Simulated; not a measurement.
# SiC: finite-temperature simulation (300 K)

System: SiC (zinc blende; 3C polytype), cell Si32C32, begun in the crystal structure [in the run: it stayed crystalline; mean temperature 293 K (target 300 K); density 3.20 g/cm³].

All values below come from r2SCAN (plane waves, PAW).

```
Item                                                               Result
-----------------  ------------------------------------------------------
number of atoms                                                        64
time step                                   1.0 fs; target pressure 0 GPa
sampled time       1.4 ps (NVE); in preparation the cell's shape was held
plane-wave cutoff                                                  500 eV
k-points                                                           Γ only
Fermi-Dirac width                                                0.026 eV
spin                                not polarised; no spin-orbit coupling
```

- mean temperature = 293 K
- mean pressure = -0.18 GPa
- volume per atom = 10.4 Å³
- density = 3.20 g/cm³
- first peak of g(C-C) = 3.09 Å, height 15.6
- first peak of g(C-Si) = 1.89 Å, height 16.9
- first minimum of g(C-Si) = near 2.6 Å (within a stretch where g is nil)
- first peak of g(Si-Si) = 3.09 Å, height 15.7
- coordination of C (bonds up to C-Si 2.62 Å) = 4.00 (4-fold 100 %)
- coordination of Si (bonds up to C-Si 2.62 Å) = 4.00 (4-fold 100 %)
- Si-C-Si angle = mean 109°, spread 2.5°, most frequent near 110°
- C-Si-C angle = mean 109°, spread 2.5°, most frequent near 110°
- mean vibrational (phonon) frequency = 17.8 THz
- list of vibrational (phonon) peaks (above a quarter of the tallest; of peaks within two resolution widths the taller alone) = 8.6, 12.2, 22.7, 25.9 THz (resolution 1.4 THz)
- Kohn-Sham gap at the supercell's Γ point, along the run = mean 1.48 eV, spread 0.03, from 1.41 to 1.57 eV

Preparation at the same level, by Langevin dynamics: warm 0.04 ps from 600 to 300 K; settle 0.37 ps at 300 K, volume free; hold 0.06 ps at 300 K. A crystal that survives a few picoseconds in a small periodic cell needn't be the stable phase at this temperature. Nuclei are classical, so zero-point motion is missing. On the run's last frame a denser k-mesh moved the forces by 0.029 eV/Å rms, the static pressure by -0.18 GPa and the free energy by -61 meV/atom, which is about how far such values are converged. Warnings of the run: stress scf threshold loose, symmetry auto disabled.

The run lasts picoseconds, in a cell of about a nanometre.
